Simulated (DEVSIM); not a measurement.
System: Pd/Ta2O5/p-Ge capacitor, at 300 K.

```csv
layer (left to right),material,thickness (nm),Na (cm⁻³)
1,Ta2O5,2.50,-
2,Ge,890,4.5e17
```

Metal gate on the left, work function 5.2 eV. Fixed charge at the semiconductor interface 2.9e12 cm⁻² (in units of +e); no interface traps.

Constants are typed, rounded textbook-type inputs, not results; the design itself was drawn at random and stands for no fabricated device. Values at 300 K.

| parameter | Ta2O5 | Ge |
|---|---|---|
| gap (eV) | 4.4 | 0.664 |
| affinity (eV) | 3.3 | 4 |
| permittivity | 24 | 16 |
| Nc (cm⁻³) | - | 1.04e19 |
| Nv (cm⁻³) | - | 6e18 |

Simulated with DEVSIM: 1D Poisson equation in equilibrium, Boltzmann statistics, complete ionisation; no quantum confinement or tunnelling. Metal contacts follow the ideal Schottky-Mott rule: no Fermi-level pinning, no interface dipoles.

Base results: minimum of the low-frequency capacitance (μF/cm²) 0.353; threshold voltage (band bending 2φF) (V) 1.10; flat-band voltage (V) 0.55; capacitance of the dielectric stack (μF/cm²) 8.50.

**Question.** What follows from this one change: gate work function 5.2 → 5.35 eV?

**Answer.** minimum of the low-frequency capacitance little changed (0.353 μF/cm²); threshold voltage (band bending 2φF) 1.10 → 1.25 V; flat-band voltage 0.55 → 0.70 V; capacitance of the dielectric stack little changed (8.50 μF/cm²).

**Question.** What follows from this one change: Ta2O5 thickness 0.0025 → 0.0017 μm?

**Answer.** minimum of the low-frequency capacitance little changed (0.359 μF/cm²); threshold voltage (band bending 2φF) little changed (1.11 V); flat-band voltage 0.55 → 0.57 V; capacitance of the dielectric stack 8.50 → 12.5 μF/cm².

**Question.** What follows from this one change: interface trap density 0 → 1e+11 cm^-2 eV^-1?

**Answer.** minimum of the low-frequency capacitance 0.353 → 0.368 μF/cm²; threshold voltage (band bending 2φF) little changed (1.10 V); flat-band voltage little changed (0.55 V); capacitance of the dielectric stack little changed (8.50 μF/cm²).

**Question.** What follows from this one change: fixed charge 2.9e+12 → -2.8e+12 cm^-2?

**Answer.** minimum of the low-frequency capacitance little changed (0.355 μF/cm²); threshold voltage (band bending 2φF) 1.10 → 1.21 V; flat-band voltage 0.55 → 0.66 V; capacitance of the dielectric stack little changed (8.50 μF/cm²).
